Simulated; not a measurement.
BeF2 (P3₁21, No. 152) was calculated with PBE-D4 (plane waves, PAW).

Run with plane-wave cutoff 500 eV, scalar-relativistic PAW data made under PBE.

Computed at the level's own relaxed cell.

Predict the volume per atom, lattice constant a and lattice parameter c.


volume per atom: 11.29 Å³/atom
lattice constant a: 4.749 Å
lattice parameter c: 5.205 Å

Static lattice: no zero-point or thermal effects.

Computing time: about 4 core-minutes (a rough figure).
